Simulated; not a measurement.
# TiB2, pressure series

Consider TiB₂ (space group P6/mmm, No. 191; a = 3.0320 Å, c = 3.2244 Å).

Cell and atoms are relaxed at each pressure.

Computed with PBE, no SOC.

Notes on the quantities. enthalpy: H = E + PV relative to the base's energy.

```tsv
case	lattice parameter a	enthalpy	c/a ratio
base	3.032 Å	–	1.063
pressure −2 GPa	3.039 Å	-0.11 eV/atom	1.065
pressure −1 GPa	3.035 Å	-0.05 eV/atom	1.064
pressure 0.9 GPa	[?]	+0.05 eV/atom	1.063
pressure 2.1 GPa	3.025 Å	+0.11 eV/atom	1.062
pressure 4.5 GPa	3.017 Å	+0.24 eV/atom	1.061
pressure 9 GPa	3.003 Å	+0.47 eV/atom	1.059
pressure 15 GPa	2.985 Å	+0.78 eV/atom	1.056
pressure 22.5 GPa	2.965 Å	+1.15 eV/atom	1.053
pressure 30 GPa	2.946 Å	+1.52 eV/atom	1.050
```

Question: What belongs in the blanks?

Answer: 
- pressure 0.9 GPa, lattice parameter a: 3.029 Å

Load acts through the strain it causes; cell and atoms are relaxed under it. Stability against distortions was not tested. Competing high-pressure phases were not computed. The final runs are not spin-polarised.
